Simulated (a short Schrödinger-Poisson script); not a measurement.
MOS inversion layer, ZrO2 on p-type Si(111)

Structure: MOS inversion layer, ZrO2 on p-type Si(111), at 300 K.

```
layer  material  thickness (nm)  Na (cm⁻³)
-----  --------  --------------  ---------
1          ZrO2              11          -
2            Si             440     9.3e17
```

Constants are typed, rounded textbook-type inputs, not results; the design itself was drawn at random and stands for no fabricated device. ZrO2: permittivity 25, conduction-band edge (eV) 1.45, gap (eV) 5.7, electron mass (mₑ) 0.3. Si: permittivity 11.7, conduction-band edge (eV) 0, gap (eV) 1.124, Nv at 300 K (cm⁻³) 3.1e19.

Channel valleys (confinement mass, in-plane density-of-states mass, number): Δ6 0.258, 0.358, 6. At the gate the conduction-band edge of layer 1 lies 1.67 eV − eVg above the Fermi level of the channel; the field vanishes at the back. Gaps are held at their typed values at every temperature. Mesh 0.03 nm at interfaces.

From a short Schrödinger-Poisson script (our own, NumPy): 1D Poisson equation in equilibrium, electrons quantum, Hartree (BenDaniel-Duke, 12 states a valley, the channel's in-plane mass for all, wave functions ending at the dielectric), parabolic valleys, classical holes, full ionisation, no traps, pinning or gate leakage.

```
Vg (V)  electrons (cm⁻²)  C (μF/cm²)  Δ6 E0 (meV)  Δ6 E1 (meV)
------  ----------------  ----------  -----------  -----------
0.2               2.63e6       0.277        413.8        523.3
0.3               5.90e7       0.264        333.4        447.7
0.4               1.37e9       0.259        252.0        370.9
0.5              2.99e10       0.360        172.2        295.3
0.6              3.00e11       0.883        112.4        239.5
0.7              9.29e11        1.22         82.8        213.8
0.8              1.72e12        1.35         66.5        201.2
0.9              2.58e12        1.42         55.5        193.8
1                3.48e12        1.47         47.2        189.0
1.1              4.40e12        1.50         40.6        185.8
1.2              5.35e12        1.52         35.0        183.5
1.3              6.30e12        1.54         30.2        181.8
1.4              7.27e12        1.56         25.9        180.6
1.5              8.25e12        1.57         22.1            -
1.6              9.24e12        1.58         18.6            -
1.7              1.02e13        1.59            -            -
1.8              1.12e13        1.60            -            -
1.9              1.22e13        1.61            -            -
2                1.32e13        1.62            -            -
```

Gate voltages with under 1e6 electrons/cm² are left out.

Subbands count from the Fermi level; a dash marks a level above the dielectric's band edge.
